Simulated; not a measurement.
Consider MoS2 in the 3R-MoS2 type structure (space group R3m, No. 160; a = 3.1531 Å, c = 17.9913 Å (hexagonal axes); layered, stacked along the Cartesian z axis).

Modification: the layers are restacked (one layer a cell, next layer shifted by (a₁+a₂)/3, start R3m; shifts [u, v] are in units of the layer's in-plane vectors (at 120° in hexagonal layers), while a₁, a₂ are such vectors taken at 60°) and relaxed.

Levels (PAW): PBE-D3(BJ) (420 eV, no spin-orbit coupling); PBE+SOC (420 eV, with spin-orbit coupling).

The geometry is relaxed with PBE-D3(BJ). This shift gives the 3R stacking again, as its inverted image, so the values below are those of 3R-MoS2 itself.

- PBE-D3(BJ) band gap = 0.77 eV
- PBE-D3(BJ) smallest direct gap = 1.77 eV

With PBE+SOC at the same geometry, the band gap decreases by 0.03 eV to 0.74 eV; the electron mass (principal values) comes out as 0.50, 0.59, 0.76 mₑ (off the special points); the smallest direct gap falls by 0.08 eV to 1.68 eV; the hole mass (principal values) is 0.59, 0.59, 1.0 mₑ (at T).

Single points use the geometry relaxed with PBE-D3(BJ). Differences between runs with and without spin-orbit coupling are approximate. Effective masses come from finite differences of ±0.01 Å⁻¹. Relaxations started from symmetric cells, and stability against distortions was not tested. The PBE+SOC run has no dispersion term, which leaves the bands at a fixed geometry unchanged.
